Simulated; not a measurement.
The (111) surface of rock-salt NbC in its 1x1 cell (cut with top plane Nb, bottom plane C), outermost plane spacing 1.29 Å in the ideal cut

These are PBE (plane waves to 420 eV, PAW) values and carry that method's errors.

Set-up: 10 atoms, C5Nb5, 11.7 Å thick at the start; mesh 14x14x1; 0.1 eV smearing; dipole correction on; all atoms relaxed; held to the start's symmetry, so lower structures may exist; no spin, no spin-orbit, no U.

surface energy (mean of two unlike faces): 4.04 J/m^2
surface energy before relaxation (mean of two unlike faces): 4.63 J/m²
work function of the top face: 4.41 eV
energy released by relaxation: 0.64 eV
cost: about 5 core-minutes (a rough figure)
